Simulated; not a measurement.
Base system: GaSe in the beta-GaS type structure (space group P6_3/mmc, No. 194; a = 3.7690 Å, c = 15.9597 Å; layered, stacked along the Cartesian z axis).

Perturbation: the layers are restacked (one layer a cell, next layer not shifted, start P-6m2; a/√3 is a third of the long diagonal of a hexagonal layer's cell, and shifts in brackets are in units of the in-plane vectors) and relaxed.

Levels (PAW): PBE-D3(BJ) (420 eV, no spin-orbit coupling); HSE06 (420 eV, no spin-orbit coupling); PBE+SOC (420 eV, noncollinear with spin-orbit coupling).

One geometry, relaxed with PBE-D3(BJ), under each level:

| level | band gap | electron mass |
|---|---|---|
| PBE-D3(BJ) | 1.25 eV | – |
| HSE06 | (withheld) | – |
| PBE+SOC | 1.23 eV | 0.18 mₑ along k, 0.14 mₑ across (at A) |

Q: Give the withheld HSE06 results.

A: 
- HSE06, band gap: 2.14 eV

Single points use the geometry relaxed with PBE-D3(BJ). HSE06 was sampled on its mesh, a few special points and the semilocal edge points, so its gap is an upper bound. The spin-orbit shifts are approximate. Effective masses come from finite differences of ±0.01 Å⁻¹. Along k means along the line from Γ to the band edge. Whether these cells are dynamically stable was not tested.
